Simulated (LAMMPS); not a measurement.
Symmetric tilt boundaries about [1-10] in Fe (bcc) at 0 K, each the lowest of many starting structures.

Level of theory: classical force field (static), pair style eam/fs, file VFe_mm.eam.fs; code LAMMPS.

```
rotation (°)   Σ  plane
------------  --  -----
20.1          33  (118)
26.5          19  (116)
31.6          27  (115)
38.9           9  (114)
44            57  (227)
50.5          11  (113)
55.9          41  (338)
70.5           3  (112)
86.6          17  (223)
97.1          57  (445)
102           81  (778)
109            3  (111)
121           33  (554)
124           41  (443)
130           11  (332)
141            9  (221)
148           27  (552)
153           19  (331)
162           83  (992)
```

**Question.** Which of these boundaries has the lowest energy, and what is it?

**Answer.** The one at 70.5°, Σ3 on (112), with 0.260 J/m².
